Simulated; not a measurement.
Consider C in the diamond structure (space group Fd-3m, No. 227; a = 3.5538 Å).

One thing is altered: cell and atoms relaxed at a pressure of 15 GPa.

Levels (PAW): PBEsol (420 eV, without spin-orbit coupling); r2SCAN (500 eV, no SOC); HSE06 (420 eV, no spin-orbit coupling).

One geometry, relaxed with PBEsol, under each level:

Notes on the quantities. hole mass: degenerate bands, along [100].

```json
[
 {"level": "PBEsol", "band gap": "4.10 eV", "lowest conduction level above the VBM at special points": "X 4.69 eV; U 5.64 eV; K 5.64 eV; Γ 5.66 eV", "electron mass": "1.6 mₑ along k, 0.29 mₑ across (off the special points)", "hole mass": "0.28, 0.28, 0.54 mₑ (at Γ)", "pressure": "15.00 GPa"},
 {"level": "r2SCAN", "band gap": "4.45 eV", "lowest conduction level above the VBM at special points": "X 5.12 eV; U 6.11 eV; K 6.11 eV; Γ 6.00 eV", "electron mass": "1.6 mₑ along k, 0.27 mₑ across (off the special points)", "hole mass": "0.27, 0.27, 0.49 mₑ (at Γ)", "pressure": "17.81 GPa"},
 {"level": "HSE06", "band gap": "5.39 eV", "lowest conduction level above the VBM at special points": "X 6.01 eV; U 7.02 eV; K 7.02 eV; Γ 7.11 eV", "electron mass": "–", "hole mass": "–", "pressure": "–"}
]
```

Single points use the geometry relaxed with PBEsol. Their cutoffs differ, which shifts pressures a little. HSE06 was sampled on its mesh, a few special points and the semilocal edge points, so its gap is an upper bound. Load acts through the strain it causes; cell and atoms are relaxed under it. Masses are band curvatures over ±0.01 Å⁻¹ around the edge. Along k means along the line from Γ to the band edge. Stability against distortions was not tested. Competing high-pressure phases were not computed.
